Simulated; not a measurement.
Start of a relaxation of CaF2-ML on SnS2 (SnS2 octahedral (1T); CaF2-ML a predicted or substrate-bound sheet, here free; layers strained to one cell):

```xyz
6
Lattice="3.6643 0.0000 0.0000 -1.8321 3.1734 0.0000 0.0000 0.0000 25.9600" Properties=species:S:1:pos:R:3 pbc="T T T"
S      1.8321     1.0578     9.0000
Sn     0.0000     0.0000    10.4800
S      0.0000     2.1156    11.9600
F      1.8321     1.0578    15.0600
Ca     0.0000     2.1156    16.0100
F      0.0000     0.0000    16.9600
```

These are PBE+D3(BJ) (plane waves to 420 eV, PAW) values and carry that method's errors. No spin–orbit coupling. Its k-point mesh 9×9×1, Fermi–Dirac width 0.01 eV. A dipole correction is on.

Held fixed: the whole cell; free forces relaxed under 0.012 eV/Å.

What does it relax into, and how much energy is released?

The energy falls by 0.042 eV, and the end has space group P3m1, which the start had and the run cannot lower; the largest move of an atom within the cell is 0.323 Å (F6).

```xyz
6
Lattice="3.6643 0.0000 0.0000 -1.8321 3.1734 0.0000 0.0000 0.0000 25.9600" Properties=species:S:1:pos:R:3 pbc="T T T"
S      1.8321     1.0578     9.2936
Sn     0.0000     0.0000    10.7774
S      0.0000     2.1156    12.2507
F      1.8321     1.0578    14.7999
Ca     0.0000     2.1156    15.7109
F      0.0000     0.0000    16.6375
```
